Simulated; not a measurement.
Start of a relaxation of (InP)4/(MgSe)4 wurtzite (10-10) superlattice on MgSe (InP and MgSe held in this type, which need not be the stable form):

```yaml
crystal:
  lattice:
    - [4.25753, 0.00000, 0.00000]
    - [0.00000, 6.86427, 0.00000]
    - [0.00000, 0.00000, 29.33721]
  atoms:
    - { symbol: In, position: [0.00000, 0.00000, 0.00000] }
    - { symbol: P, position: [0.00000, 0.37600, 0.00000] }
    - { symbol: In, position: [0.50000, 0.50000, 0.04144] }
    - { symbol: P, position: [0.50000, 0.87600, 0.04144] }
    - { symbol: In, position: [0.50000, 0.00000, 0.12433] }
    - { symbol: P, position: [0.50000, 0.37600, 0.12433] }
    - { symbol: In, position: [0.00000, 0.50000, 0.16577] }
    - { symbol: P, position: [0.00000, 0.87600, 0.16577] }
    - { symbol: In, position: [0.00000, 0.00000, 0.24865] }
    - { symbol: P, position: [0.00000, 0.37600, 0.24865] }
    - { symbol: In, position: [0.50000, 0.50000, 0.29009] }
    - { symbol: P, position: [0.50000, 0.87600, 0.29009] }
    - { symbol: In, position: [0.50000, 0.00000, 0.37298] }
    - { symbol: P, position: [0.50000, 0.37600, 0.37298] }
    - { symbol: In, position: [0.00000, 0.50000, 0.41442] }
    - { symbol: P, position: [0.00000, 0.87600, 0.41442] }
    - { symbol: Mg, position: [0.00000, 0.00000, 0.49775] }
    - { symbol: Se, position: [0.00000, 0.37600, 0.49775] }
    - { symbol: Mg, position: [0.50000, 0.50000, 0.53964] }
    - { symbol: Se, position: [0.50000, 0.87600, 0.53964] }
    - { symbol: Mg, position: [0.50000, 0.00000, 0.62343] }
    - { symbol: Se, position: [0.50000, 0.37600, 0.62343] }
    - { symbol: Mg, position: [0.00000, 0.50000, 0.66532] }
    - { symbol: Se, position: [0.00000, 0.87600, 0.66532] }
    - { symbol: Mg, position: [0.00000, 0.00000, 0.74910] }
    - { symbol: Se, position: [0.00000, 0.37600, 0.74910] }
    - { symbol: Mg, position: [0.50000, 0.50000, 0.79099] }
    - { symbol: Se, position: [0.50000, 0.87600, 0.79099] }
    - { symbol: Mg, position: [0.50000, 0.00000, 0.87478] }
    - { symbol: Se, position: [0.50000, 0.37600, 0.87478] }
    - { symbol: Mg, position: [0.00000, 0.50000, 0.91667] }
    - { symbol: Se, position: [0.00000, 0.87600, 0.91667] }
```

Level of theory: PBE (plane waves to 420 eV, PAW). Scalar-relativistic, without spin–orbit coupling. Its k-point mesh 6×4×1, Fermi–Dirac width 0.01 eV.

Held fixed: cell quantities a, b, angles; free forces relaxed under 0.02 eV/Å.

### Question
What does it relax into, and how much energy is released?

### Answer
The energy falls by 0.219 eV, and the end has space group Pmc2_1, which the start had and the run cannot lower.

```yaml
crystal:
  lattice:
    - [4.25753, 0.00000, 0.00000]
    - [0.00000, 6.86427, 0.00000]
    - [0.00000, 0.00000, 29.32924]
  atoms:
    - { symbol: In, position: [0.00000, 0.00997, 0.00450] }
    - { symbol: P, position: [0.00000, 0.38024, 0.99971] }
    - { symbol: In, position: [0.50000, 0.49143, 0.04181] }
    - { symbol: P, position: [0.50000, 0.87015, 0.04163] }
    - { symbol: In, position: [0.50000, 0.99639, 0.12476] }
    - { symbol: P, position: [0.50000, 0.37255, 0.12528] }
    - { symbol: In, position: [0.00000, 0.49545, 0.16602] }
    - { symbol: P, position: [0.00000, 0.87192, 0.16535] }
    - { symbol: In, position: [0.00000, 0.99545, 0.24840] }
    - { symbol: P, position: [0.00000, 0.37192, 0.24907] }
    - { symbol: In, position: [0.50000, 0.49639, 0.28966] }
    - { symbol: P, position: [0.50000, 0.87255, 0.28914] }
    - { symbol: In, position: [0.50000, 0.99143, 0.37261] }
    - { symbol: P, position: [0.50000, 0.37015, 0.37279] }
    - { symbol: In, position: [0.00000, 0.50997, 0.40992] }
    - { symbol: P, position: [0.00000, 0.88024, 0.41471] }
    - { symbol: Mg, position: [0.00000, 0.99493, 0.49672] }
    - { symbol: Se, position: [0.00000, 0.37762, 0.49755] }
    - { symbol: Mg, position: [0.50000, 0.50373, 0.53930] }
    - { symbol: Se, position: [0.50000, 0.88075, 0.54001] }
    - { symbol: Mg, position: [0.50000, 0.00099, 0.62363] }
    - { symbol: Se, position: [0.50000, 0.38019, 0.62295] }
    - { symbol: Mg, position: [0.00000, 0.50139, 0.66501] }
    - { symbol: Se, position: [0.00000, 0.88031, 0.66564] }
    - { symbol: Mg, position: [0.00000, 0.00139, 0.74941] }
    - { symbol: Se, position: [0.00000, 0.38031, 0.74878] }
    - { symbol: Mg, position: [0.50000, 0.50099, 0.79079] }
    - { symbol: Se, position: [0.50000, 0.88019, 0.79147] }
    - { symbol: Mg, position: [0.50000, 0.00373, 0.87512] }
    - { symbol: Se, position: [0.50000, 0.38075, 0.87441] }
    - { symbol: Mg, position: [0.00000, 0.49493, 0.91770] }
    - { symbol: Se, position: [0.00000, 0.87762, 0.91687] }
```
